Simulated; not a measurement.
Point defect Zr interstitial in silicon

Calculation: PBE, PAW (plane waves to 420 eV). The supercell holds 64 host sites (2×2×2 repeats of the unit cell), with a 2×2×2 shifted k-point sampling for the final energies. Site at the start: void with 4Si nearest. Energies of charged states are corrected for periodic images (point charge plus alignment at distant sites). Dielectric constants: PBE linear response of the host. Host gap at this level: 0.61 eV. A cell of this size leaves errors of a few tenths of an eV. PBE underestimates the host's gap, which shifts levels and can delocalise carriers. Spin–orbit coupling is left out. Only the lowest spin was tried for each charge. Early transition metals at interstitial sites in silicon can take higher spins, so the true ground states may be magnetic and lie lower, the neutral one included.

Formation energies E_f are given with the Fermi level at the valence-band maximum. Chemical conditions: impurity bounded by its compound with the host (Δμ(Zr) = -2.00 eV, bounded by ZrSi2 (Cmcm); only phases computed here count, gases as isolated molecules at 0 K). Reference phases: Zr: hcp Zr.

The name describes the start; the neighbours show where the added atom ended.

```csv
charge,moment (μB),largest move off a lattice site (Å),neighbours of the added atom at the end (Å),image correction with alignment (eV),"E_f, impurity bounded by its compound with the host (eV)"
+2†,not spin-polarised,0.17,"Si 2.54, Si 2.54, Si 2.54, Si 2.54",1.08,–
+1†,1.0,0.21,"Si 2.50, Si 2.54, Si 2.56, Si 2.56",0.42,–
0†,not spin-polarised,0.22,"Si 2.50, Si 2.50, Si 2.57, Si 2.57",0.00,3.94
−1†,1.0,0.18,"Si 2.51, Si 2.51, Si 2.54, Si 2.54",-0.19,–
```

† Not settled in this cell, so no level is given: charge +2: a level filled in part, carriers not clearly localised, level within 0.1 eV of a band edge or past it; charge +1: carriers not clearly localised; charge 0: carriers not clearly localised; charge −1: carriers not clearly localised, level within 0.1 eV of a band edge or past it.
